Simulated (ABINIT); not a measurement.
## Several settings converged on Ge (R-3m, 2 atoms in the cell)

```yaml
crystal:
  lattice:
    - [0.00000, 2.84314, 2.84314]
    - [2.84314, 0.00000, 2.84314]
    - [2.84314, 2.84314, 0.00000]
  atoms:
    - { symbol: Ge, position: [0.00508, 0.00508, 0.00508] }
    - { symbol: Ge, position: [0.25000, 0.25000, 0.25000] }
```

Base method: PBE, norm-conserving pseudopotentials (PseudoDojo nc-sr-05 PBE standard) (plane waves; ABINIT 10.0.3).

Base settings: pseudos = [Ge.upf]; ecut = 39 Ha; occopt = 3; tsmear = 0.00036749 Ha; ngkpt = 3 3 3; nshiftk = 1; shiftk = 0 0 0; potentials = PseudoDojo nc-sr-05 PBE standard; nband = 19; kptopt = 2.

The count of work is k-points × plane waves × bands × iterations; it is no time. Core times come from one kind of shared machine, to one figure; runs under 30 s give none.

**The cutoff for other potential files**

Level: DFT, PBE, plane waves, PAW (JTH v2.0 PBE PAW).

In this ladder: pseudos = [Ge.GGA_PBE-JTH.xml]; potentials = JTH v2.0 PBE PAW; pawxcdev = 0. Moved along: pawecutdg.

The second cell is the first with its lattice scaled by 0.98.

The mesh stays at the base's, so the ladder's end is converged at best in this setting alone.

Only quantities that move along the ladder and can be compared are tabulated.

| ecut | free energy less the last step's (meV/atom) | energy of the compressed cell less the first (meV/atom) | pressure (GPa) | largest difference of a force vector from the last step's (eV/Å) | count of work / last | core time / last (rough) |
|---|---|---|---|---|---|---|
| 9.5 Ha | 9476.96 | 504.19 | -395.20 | 0.505 | 0.062 | – |
| 12 Ha | 878.26 | 53.71 | -44.08 | 0.021 | 0.083 | – |
| 15 Ha | 61.64 | 59.37 | 4.31 | 0.004 | 0.13 | 0.3 |
| 18 Ha | 45.22 | 60.44 | 5.31 | 0.000 | 0.23 | 0.4 |
| 21 Ha | 21.53 | 60.54 | 5.01 | 0.000 | 0.35 | 0.4 |
| 25 Ha | 4.33 | 60.06 | 5.64 | 0.000 | 0.43 | 0.6 |
| 32 Ha | 2.34 | 59.99 | 5.70 | 0.000 | 0.50 | 0.6 |
| 42 Ha | 0.00 | 60.00 | 5.77 | 0.000 | 1.0 | 1 |

Coarsest ecut that holds the forces within 0.01 eV/Å of the last step, with all finer ones: 15 Ha, at 0.13 of the last step's count of work and about 0.3 of the last step's time; the step before is off by 0.021 eV/Å.

Coarsest ecut that holds the pressure within 0.5 GPa of the last step, with all finer ones: 25 Ha, at 0.43 of the last step's count of work; the step before is off by 0.76 GPa.

Coarsest ecut that holds the energy of the compressed cell less the first within 2 meV/atom of the last step, with all finer ones: 15 Ha, at 0.13 of the last step's count of work and about 0.3 of the last step's time; the step before is off by 6.3 meV/atom.

At the lowest cutoff the pressure lies 401 GPa under the last step's, the usual sign of Pulay stress in an incomplete plane-wave basis.

**The setting fft**

The mesh stays at the base's, so the ladder's end is converged at best in this setting alone.

Only quantities that move along the ladder and can be compared are tabulated.

| boxcutmin | free energy less the last step's (meV/atom) | pressure (GPa) | largest difference of a force vector from the last step's (eV/Å) |
|---|---|---|---|
| 1.2 | -274.86 | 16.50 | 0.194 |
| 1.5 | -0.02 | 5.76 | 0.000 |
| 1.8 | 0.00 | 5.75 | 0.000 |
| 2.5 | 0.00 | 5.76 | 0.000 |

Coarsest boxcutmin that holds the free energy within 5 meV/atom of the last step, with all finer ones: 1.5; the step before is off by 270 meV/atom.

Coarsest boxcutmin that holds the pressure within 0.2 GPa of the last step, with all finer ones: 1.5; the step before is off by 11 GPa.

Coarsest boxcutmin that holds the forces within 0.01 eV/Å of the last step, with all finer ones: 1.5; the step before is off by 0.19 eV/Å.

On the base run: the starting cell has typed, rounded lattice constants, without a prior relaxation at this level. Its lattice was rescaled by up to half a per cent. One atom was moved a little off its site on purpose. In the base run, with a pressure of about 6 GPa the cell is away from its equilibrium volume at this level. Without a gap this mesh is coarse (it stands for a supercell whose shortest vector is 12 Å).
